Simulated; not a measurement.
A free zigzag chain of Li atoms, off equilibrium:

```yaml
crystal:
  lattice:
    - [13.00000, 0.00000, 0.00000]
    - [0.00000, 11.00000, 0.00000]
    - [0.00000, 0.00000, 4.93000]
  atoms:
    - { symbol: Li, position: [0.43865, 0.50000, 0.00000] }
    - { symbol: Li, position: [0.56135, 0.50000, 0.50000] }
```

The numbers are results of PBE (plane waves to 420 eV, PAW), not measurements. Mesh 1×1×62. No spin polarisation, so a magnetic state wasn't tested. Periodic along z alone, with about 11 Å of vacuum beside it. A hypothetical model. Fermi–Dirac width 0.02 eV.

**Question.** What forces act on the atoms (eV/Å, in the order given)?

**Answer.** 
```tsv
atom	Fx	Fy	Fz
Li1	-0.104	0.000	0.000
Li2	0.104	0.000	0.000
```
